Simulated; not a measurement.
Base system: SnTe in the rock salt structure (space group Fm-3m, No. 225; a = 6.4093 Å). Axes: x, y, z lie along the cube axes.

Method: PBE/PAW, scalar-relativistic without spin-orbit coupling.

Before the change:

```
Item        Value
--------  -------
Pressure  0.0 GPa
Band gap  0.05 eV
```

One thing is altered: biaxial strain −0.42 %, plane normal [111], relaxed out of plane (Cartesian); in-plane vectors clamped, the third vector and the atoms free.

### Question
How does this affect the pressure and band gap?

### Answer
The pressure (mean of the normal stresses, compression positive) goes from zero to 0.2 GPa; the band gap becomes zero (base: 0.05 eV).

Spin-orbit coupling, missing from the scalar runs, can matter with Te. Whether these cells are dynamically stable was not tested. The final runs are not spin-polarised. The zero or small gap of SnTe can change with the level of theory.
